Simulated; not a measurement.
Diamond stretched along [001] (C, symmetry lowered to I4_1/amd by the strain), PBE, rigid bands: Condition of this run: uniaxial stress along [001] of -11 GPa (compression positive) (the target of the relaxation). band gap 3.99 eV, N_c = 3.86e19 cm⁻³ and N_v = 2.13e19 cm⁻³ at 300 K, conductivity masses along x (a = (0.00, 1.77, 1.80) Å; b = (1.77, 0.00, 1.80) Å; c = (1.77, 1.77, 0.00) Å) of 0.499 mₑ (electrons) and 0.522 mₑ (holes). Take k_BT = 0.02585 eV.

Find the intrinsic carrier density and the intrinsic Fermi level.

n_i = √(N_c N_v) exp(−E_g/2k_BT) = 8.7e-15 cm⁻³. The level lies (k_BT/2) ln(N_v/N_c) = -8 meV from mid-gap (positive towards the conduction band). Each 0.1 eV added to the gap lowers n_i by a factor of 6.9.

What built-in voltage has an abrupt junction with N_A = 1e16 and N_D = 1e18 cm⁻³, all dopants ionised?

V_bi = E_g/e − (k_BT/e) ln(N_c N_v/(N_A N_D)) = 3.99 − 0.02585 × 11.32 = 3.70 V. It follows the computed gap one for one.

What thermal injection velocity √(2k_BT/πm) limits a ballistic channel along the direction named?

7.62e6 cm/s for electrons and 7.45e6 cm/s for holes, a ratio of √(m_h/m_e) = 1.02, for dilute carriers.

Rigid, parabolic bands with the computed gap; masses take one relaxation time for all states. Spin-orbit coupling is left out. Geometry: cell and atoms relaxed with PBEsol.
